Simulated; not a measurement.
A computed series for RbMnF3: magnetic orders

Take RbMnF3 in the cubic perovskite structure (space group Pm-3m, No. 221; ferromagnetic) as the base.

```
CELL_PARAMETERS angstrom
      4.22253     0.00000     0.00000
      0.00000     4.22253     0.00000
      0.00000     0.00000     4.22253
ATOMIC_POSITIONS crystal
  Rb 0.00000 0.00000 0.00000
  Mn 0.50000 0.50000 0.50000
  F  0.50000 0.00000 0.50000
  F  0.00000 0.50000 0.50000
  F  0.50000 0.50000 0.00000
```

Each order is relaxed in cell and atoms; arrows give the starting signs on the magnetic atoms.

Level of theory: Kohn–Sham DFT with the PBEsol functional, run with PAW and 420 eV plane waves, no spin-orbit coupling.

Notes on the quantities. gap character: in this cell's own zone, which can be folded.

```json
[
 {"change": "base", "shortest interatomic distance": "211.1 pm", "gap character": "indirect, R–M line → Γ"},
 {"change": "↑↓ start, q = (0, 1/2, 1/2), 10 atoms", "shortest interatomic distance": "210.4 pm", "gap character": "indirect, R → Γ"},
 {"change": "non-magnetic", "shortest interatomic distance": "…", "gap character": "–"},
 {"change": "↑↓ start, q = (0, 0, 1/2), 10 atoms", "shortest interatomic distance": "210.4 pm", "gap character": "indirect, A → Z"},
 {"change": "↑↓ start, q = (1/2, 1/2, 1/2), 10 atoms", "shortest interatomic distance": "210.4 pm", "gap character": "indirect, L → Γ"}
]
```

What belongs in the blanks?


- non-magnetic, shortest interatomic distance: 200.1 pm

Other magnetic orders, which the real material may have, were not ruled out. No phonon test of stability was made. No Hubbard U is applied, and correlation can decide whether such a compound is a metal. Spin-polarised in the final run: ↑↓ start, q = (0, 1/2, 1/2), 10 atoms, base, ↑↓ start, q = (0, 0, 1/2), 10 atoms and ↑↓ start, q = (1/2, 1/2, 1/2), 10 atoms; the other runs are not. Many cubic perovskites are stable only at high temperature; tilts and polar distortions were not tested. Labels are those of the standard path for the cell's own space group.
